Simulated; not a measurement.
Consider this model of amorphous Si26O36C8.

```yaml
crystal:
  lattice:
    - [10.03296, -0.38925, 0.23810]
    - [-0.39034, 10.05030, 0.15508]
    - [0.24078, 0.15551, 10.53039]
  atoms:
    - { symbol: Si, position: [0.23938, 0.34337, 0.40506] }
    - { symbol: Si, position: [0.96127, 0.95253, 0.09965] }
    - { symbol: Si, position: [0.42632, 0.19084, 0.70824] }
    - { symbol: Si, position: [0.44439, 0.26002, 0.19890] }
    - { symbol: Si, position: [0.83633, 0.82757, 0.66857] }
    - { symbol: Si, position: [0.98165, 0.69013, 0.10476] }
    - { symbol: Si, position: [0.62264, 0.45210, 0.67473] }
    - { symbol: Si, position: [0.36849, 0.95881, 0.27260] }
    - { symbol: Si, position: [0.95755, 0.07980, 0.72258] }
    - { symbol: Si, position: [0.48028, 0.59614, 0.19057] }
    - { symbol: Si, position: [0.90735, 0.53214, 0.62316] }
    - { symbol: Si, position: [0.82552, 0.02102, 0.47325] }
    - { symbol: Si, position: [0.24843, 0.09841, 0.59341] }
    - { symbol: Si, position: [0.37430, 0.59454, 0.44122] }
    - { symbol: Si, position: [0.29441, 0.87960, 0.01385] }
    - { symbol: Si, position: [0.75135, 0.73538, 0.11810] }
    - { symbol: Si, position: [0.63286, 0.50910, 0.97496] }
    - { symbol: Si, position: [0.24705, 0.86174, 0.52252] }
    - { symbol: Si, position: [0.54062, 0.91118, 0.66738] }
    - { symbol: Si, position: [0.01116, 0.16462, 0.98488] }
    - { symbol: Si, position: [0.36499, 0.76882, 0.77169] }
    - { symbol: Si, position: [0.61105, 0.90029, 0.44791] }
    - { symbol: Si, position: [0.25181, 0.31747, 0.94150] }
    - { symbol: Si, position: [0.98286, 0.47957, 0.32828] }
    - { symbol: Si, position: [0.10946, 0.57725, 0.83330] }
    - { symbol: Si, position: [0.76712, 0.32215, 0.16381] }
    - { symbol: O, position: [0.92486, 0.92067, 0.76311] }
    - { symbol: O, position: [0.20960, 0.19658, 0.47464] }
    - { symbol: O, position: [0.84081, 0.41087, 0.27711] }
    - { symbol: O, position: [0.11830, 0.09613, 0.69175] }
    - { symbol: O, position: [0.36533, 0.85806, 0.15319] }
    - { symbol: O, position: [0.85338, 0.67089, 0.67447] }
    - { symbol: O, position: [0.77541, 0.42407, 0.63062] }
    - { symbol: O, position: [0.36904, 0.10807, 0.20796] }
    - { symbol: O, position: [0.03318, 0.62641, 0.96727] }
    - { symbol: O, position: [0.27725, 0.46704, 0.50195] }
    - { symbol: O, position: [0.34599, 0.73845, 0.50192] }
    - { symbol: O, position: [0.38119, 0.33370, 0.32336] }
    - { symbol: O, position: [0.61498, 0.48500, 0.82397] }
    - { symbol: O, position: [0.13634, 0.76465, 0.62286] }
    - { symbol: O, position: [0.52255, 0.06399, 0.72513] }
    - { symbol: O, position: [0.50697, 0.96026, 0.34756] }
    - { symbol: O, position: [0.61079, 0.26118, 0.20957] }
    - { symbol: O, position: [0.34523, 0.23543, 0.83764] }
    - { symbol: O, position: [0.03402, 0.60390, 0.22764] }
    - { symbol: O, position: [0.93407, 0.17271, 0.84505] }
    - { symbol: O, position: [0.20870, 0.46197, 0.87974] }
    - { symbol: O, position: [0.01371, 0.49741, 0.73036] }
    - { symbol: O, position: [0.23657, 0.91281, 0.37028] }
    - { symbol: O, position: [0.37995, 0.77281, 0.92897] }
    - { symbol: O, position: [0.86998, 0.11578, 0.59620] }
    - { symbol: O, position: [0.68497, 0.66658, 0.99150] }
    - { symbol: O, position: [0.79674, 0.89577, 0.08787] }
    - { symbol: O, position: [0.68294, 0.85733, 0.71332] }
    - { symbol: O, position: [0.88331, 0.87759, 0.51970] }
    - { symbol: O, position: [0.58493, 0.59102, 0.59391] }
    - { symbol: O, position: [0.34875, 0.60167, 0.28836] }
    - { symbol: O, position: [0.52166, 0.32140, 0.64829] }
    - { symbol: O, position: [0.10455, 0.37741, 0.33156] }
    - { symbol: O, position: [0.89361, 0.09660, 0.34201] }
    - { symbol: O, position: [0.74673, 0.41456, 0.03394] }
    - { symbol: O, position: [0.96264, 0.53398, 0.47378] }
    - { symbol: C, position: [0.19454, 0.72799, 0.73707] }
    - { symbol: C, position: [0.62064, 0.71645, 0.38803] }
    - { symbol: C, position: [0.62205, 0.69684, 0.25102] }
    - { symbol: C, position: [0.38545, 0.35791, 0.06355] }
    - { symbol: C, position: [0.89199, 0.19413, 0.12879] }
    - { symbol: C, position: [0.55785, 0.61095, 0.46784] }
    - { symbol: C, position: [0.92080, 0.09479, 0.21447] }
    - { symbol: C, position: [0.47247, 0.48102, 0.06651] }
```

Methods: PBE, scalar-relativistic without spin-orbit coupling; r2SCAN, scalar-relativistic without spin-orbit coupling. Neutral PBE cell, which sets geometry, pressure and energy: sampling: a 2×2×2 Γ-centred mesh; Fermi-Dirac width 0.01 eV; collinear spin, started from moments on atoms. In the spin-polarised cell the level spacing at the Fermi energy can part levels of unlike spin.

It comes from a melt-quench run on a machine-learned potential (CHGNet), relaxed afterwards by DFT. O atoms were pushed apart during the dynamics, to hinder bonds among them. The hot cell started wider than the set density and was brought back towards it in steps. It is the lowest in DFT energy of 2 quenches. It is a model cell: composition and starting density were chosen by hand, and all elements were melted together. No dispersion term was used. The quench was far faster than any real one, so the model tends to hold more defects than a real film. A cell of this size samples the disorder only roughly. The volume was held where the preparation left it and the shape relaxed.

Problem. Give the pressure, the energy against reference phases and the spacing of the highest filled and lowest empty levels.

Solution. 
The pressure on a 2×2×2 Γ-centred mesh is -2.86 GPa and the largest force and stress component on that mesh (the relaxation ran on the zone centre alone) is 0.09 eV/Å and 2.9 GPa. The energy relative to alpha cristobalite + 6H silicon carbide (lowest mix at this level among the phases computed, not always the ambient ones) is 0.479 eV/atom, the level spacing at the Fermi energy on a 2×2×2 Γ-centred mesh (PBE) comes out as 0.48 eV and the level spacing at the Fermi energy at the zone centre (PBE) is 0.55 eV. The level spacing at the Fermi energy at the zone centre (r2SCAN) is 1.00 eV, the distance between the nearest levels spread over more than a fifth of the atoms or a third of the atoms of their main element (six at least) (PBE, zone centre) is 0.55 eV and the net moment comes out as 0.00 μB (unpaired spins of both signs, a broken-symmetry state).

Problem. At PBE and the zone centre, how localised are the states just below and above the Fermi level (participation number: the atoms over which a state spreads)?

Solution. The highest filled state is spread over 10.9 atoms' worth, largest on C65, with weights by element (charge in smoothed Voronoi cells) C 0.58, Si 0.26, O 0.17. The lowest empty state is spread over 8.2 atoms' worth, largest on C65, with weights by element (charge in smoothed Voronoi cells) C 0.64, Si 0.22, O 0.14.

Cut-offs for bonds: Si-Si 2.60 Å, Si-O 1.92 Å, Si-C 2.19 Å, O-O 1.58 Å, O-C 1.60 Å, C-C 1.78 Å. Two cations that share two anions don't count as bonded, nor two that share one unless they lie closer than Si-Si 2.38 Å, Si-C 2.00 Å, C-C 1.63 Å.

Added carriers, by the program with PBE, scalar-relativistic without spin-orbit coupling on the zone centre alone. Charged cells keep the cell fixed and stand in a uniform background, with no image correction, at a width of 0.01 eV; where the count is odd the moment is locked at 1 μB, unless the neutral cell bore moments. Each starts from the undistorted neutral geometry alone. PBE's self-interaction favours spread-out carriers, so it can miss traps that a hybrid finds.

Problem. What happens at PBE when the cell takes an extra electron and the atoms relax?

Solution. Relaxation lowers the charged cell by 0.21 eV. The largest moves are O56 0.11 Å, O53 0.07 Å, Si22 0.07 Å, C64 0.06 Å. The neutral cell had unpaired spins already, so no single level is told as the carrier's. No bond crosses its cut-off with a change of over 0.15 Å. Made neutral again at that geometry, the cell lies +0.19 eV from the neutral start.

Problem. What happens at PBE when the cell takes a hole and the atoms relax?

Solution. Relaxation lowers the charged cell by 0.16 eV. The largest moves are O56 0.11 Å, O53 0.10 Å, Si15 0.08 Å, C64 0.06 Å. The neutral cell had unpaired spins already, so no single level is told as the carrier's. No bond crosses its cut-off with a change of over 0.15 Å. Made neutral again at that geometry, the cell lies +0.18 eV from the neutral start.

A PBE run started with 1 μB on atoms that lack a bond or may hold spare charge kept moments and lay lower, so the cell was relaxed again with them.
